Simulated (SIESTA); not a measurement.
Worked example: self-consistent single point of SnS (Cmcm, 4 atoms in the cell) in SIESTA.

Method of the run: GGA PBEsol with spin-orbit coupling, numerical atomic orbitals TZP, PseudoDojo PBEsol fully relativistic norm-conserving potentials (rewritten from UPF to PSML) run with SIESTA 5.4.2.

```
SnS
1.0
    2.07400    -5.74000     0.00000
    2.07400     5.74000     0.00000
    0.00000     0.00000     4.17700
Sn S
2 2
Direct
  0.88000   0.12000   0.25000
  0.12000   0.88000   0.75000
  0.65100   0.34900   0.25000
  0.34900   0.65100   0.75000
```

Reference input (self-consistent single point, DFT, LDA PW92, numerical atomic orbitals TZP, PseudoDojo LDA standard norm-conserving potentials (rewritten from UPF to PSML)): XC.functional = LDA; XC.authors = PW92; potentials = PseudoDojo LDA standard; PAO.BasisSize = TZP; PAO.EnergyShift = 0.01 Ry; MeshCutoff = 300 Ry; kgrid.MonkhorstPack = 7 7 7 shifted by 0.5 0.5 0.5; OccupationFunction = MP; OccupationMPOrder = 0; ElectronicTemperature = 100 meV; MaxSCFIterations = 150; SCF.Mixer.Method = Pulay. This run's input differs from it in these lines:

```diff
@@ -1,2 +1,2 @@
-# files in the folder: Sn.psml S.psml (PseudoDojo LDA standard)
+# files in the folder: Sn.psml S.psml (PseudoDojo PBEsol fully relativistic)
 SystemName  SnS
@@ -24,4 +24,4 @@
 
-XC.functional                LDA
-XC.authors                   PW92
+XC.functional                GGA
+XC.authors                   PBEsol
 PAO.BasisSize                TZP
@@ -37,2 +37,9 @@
 ElectronicTemperature        100.0 meV
+Spin                         spin-orbit
+%block DM.InitSpin
+  1 0.00 0.00 0.00
+  2 0.00 0.00 0.00
+  3 0.00 0.00 0.00
+  4 0.00 0.00 0.00
+%endblock DM.InitSpin
```

The program printed (abridged):

```
        iscf     Eharris(eV)        E_KS(eV)     FreeEng(eV)     dDmax    Ef(eV) dHmax(eV)
   scf:    1    -4881.599347    -4877.021371    -4877.021371  0.471024 -3.734199  4.459313
     spin moment: {S} , |S| = {   -0.00000    0.00000    0.00000 }     0.00000
   scf:    2    -4878.208352    -4877.686517    -4877.686517  0.016619 -3.792186  2.844645
     spin moment: {S} , |S| = {    0.00000   -0.00000   -0.00000 }     0.00000
   scf:    3    -4878.067594    -4877.945993    -4877.945993  0.020351 -3.850622  0.943976
     spin moment: {S} , |S| = {   -0.00000    0.00000   -0.00000 }     0.00000
   [... lines left out ...]
     spin moment: {S} , |S| = {    0.00000   -0.00000    0.00000 }     0.00000
   scf:    8    -4877.977668    -4877.977544    -4877.977544  0.000132 -3.954094  0.007568
     spin moment: {S} , |S| = {    0.00000    0.00000    0.00000 }     0.00000
   scf:    9    -4877.977460    -4877.977550    -4877.977550  0.000060 -3.953484  0.000068
     spin moment: {S} , |S| = {   -0.00000    0.00000    0.00000 }     0.00000
   scf:   10    -4877.977550    -4877.977550    -4877.977550  0.000001 -3.953477  0.000054
     spin moment: {S} , |S| = {    0.00000   -0.00000    0.00000 }     0.00000
SCF Convergence by DM+H criterion
max |DM_out - DM_in|         :     0.0000012103
max |H_out - H_in|      (eV) :     0.0000541974
SCF cycle converged after 10 iterations

Using DM_out to compute the final energy and forces

siesta: E_KS(eV) =            -4877.9775

siesta: E_KS - E_eggbox =     -4877.9775

siesta: Atomic forces (eV/Ang):
     1   -0.000000    0.345507    0.000000
     2   -0.000000   -0.345507   -0.000000
     3   -0.000000    0.036606   -0.000000
     4   -0.000000   -0.036606    0.000000
   Tot   -0.000000    0.000000   -0.000000
   Max    0.345507
   Res    0.141842    sqrt( Sum f_i^2 / 3N )
   Max    0.345507    constrained

Stress tensor Voigt[x,y,z,yz,xz,xy] (kbar):       48.34       32.83       46.90        0.00       -0.00       -0.00
(Free)E + p*V (eV/cell)    -4880.6276
   [... lines left out ...]
siesta: FreeEng =     -4877.977550
siesta: Cell volume =         99.452365 Ang**3
siesta:         -42.69162559        -25.82237788  kBar
   [... lines left out ...]
     1    -0.198876   14.198876    0.000000    0.000000   -0.000000    0.000000  Sn
     2    -0.198876   14.198876    0.000000    0.000000   -0.000000   -0.000000  Sn
     3     0.198876    5.801124    0.000000   -0.000000   -0.000000   -0.000000  S
     4     0.198876    5.801124    0.000000   -0.000000    0.000000    0.000000  S
 Total    -0.000000                0.000000    0.000000   -0.000000    0.000000
```

The run converged in 10 iterations. Against the reference run the pressure goes from -5.73 to -4.27 GPa, the largest force goes from 0.423 to 0.346 eV/Å and the gap on the mesh goes from 0.725 to 0.736 eV.

The starting cell comes from a database of published, mostly measured structures (here the high-temperature Cmcm phase, measured at 905 K), without a prior relaxation at this level. Values carry the incompleteness of an atom-centred basis. The Mulliken charges, which make Sn slightly negative and S positive, depend strongly on that basis and don't show the real direction of charge transfer. With a pressure of about -4 GPa the cell is away from its equilibrium volume at this level; the measured cell holds thermal expansion, which a static calculation leaves out. The shifted mesh does not hold Γ, so a gap read on it misses any band edge there or between its points.

Cost on one core of a shared machine: roughly 5 min.
